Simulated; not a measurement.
Take Mg$_{2}$Ge in the anti-fluorite structure (space group Fm-3m, No. 225; a = 6.364 Å) as the base.

Calculations: PBEsol (PAW, no SOC).

One change was made to it. Results:

```
quantity             base     after
---------------  --------  --------
band gap          0.08 eV   0.69 eV
volume per atom  21.48 Å³  13.29 Å³
```

Q: Which change produced these results?
A) Ge → As
B) Ge → Sn
C) Ge → C

A: C, Ge → C. For comparison, the band gap in the other runs: Ge → Sn gives zero; Ge → As gives zero.

No phonon test of stability was made. Anti-fluorite Mg2C is a real phase, made at high pressure; Mg2As in this structure is hypothetical. The final runs are not spin-polarised. An odd electron count without spin: Mg2As. The small gap of Mg2Ge and the zero gap of Mg2Sn reflect PBEsol's underestimate of gaps: both materials are semiconductors in experiment, with larger gaps than here.
